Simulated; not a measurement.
## Hypothetical zinc blende HgO, thickness series

The parent structure is HgO in the zinc blende structure (space group F-43m, No. 216; a = 5.293 Å; a hypothetical phase, not in the database extracts checked). Axes: x, y, z lie along the cube axes.

Free-standing slabs (2 atom(s) a layer) normal to [110] with 15 Å of vacuum; in-plane cell held at bulk.

Levels (PAW, earlier PAW set): PBE (420 eV, scalar-relativistic without spin-orbit coupling); PBEsol (420 eV, no spin-orbit coupling).

The base cell above is that of PBE; each level relaxes its own structures.

```json
[
 {"case": "1 layer", "band gap, PBE": "1.68 eV", "band gap, PBEsol": "1.87 eV"},
 {"case": "2 layers", "band gap, PBE": "1.51 eV", "band gap, PBEsol": "1.77 eV"},
 {"case": "3 layers", "band gap, PBE": "1.23 eV", "band gap, PBEsol": "1.01 eV"},
 {"case": "4 layers", "band gap, PBE": "0.52 eV", "band gap, PBEsol": "0.25 eV"},
 {"case": "5 layers", "band gap, PBE": "0.31 eV", "band gap, PBEsol": "0.30 eV"},
 {"case": "6 layers", "band gap, PBE": "0.22 eV", "band gap, PBEsol": "0.22 eV"},
 {"case": "7 layers", "band gap, PBE": "0.18 eV", "band gap, PBEsol": "0.19 eV"}
]
```

The two levels differ by at most about 0.27 eV. They disagree on the order of 5 layers and 4 layers, but the 4-layer slabs relaxed to different structures: in the inner layers, Hg lies further out than O with PBEsol and slightly further in with PBE. That difference in gap is therefore not the functional's effect at one fixed structure.

Spin-orbit coupling, missing from the scalar runs, can matter with Hg. No phonon test of stability was made. All final runs are without spin polarisation. A zero or small gap of HgO can be the functional's error rather than a property of the material.
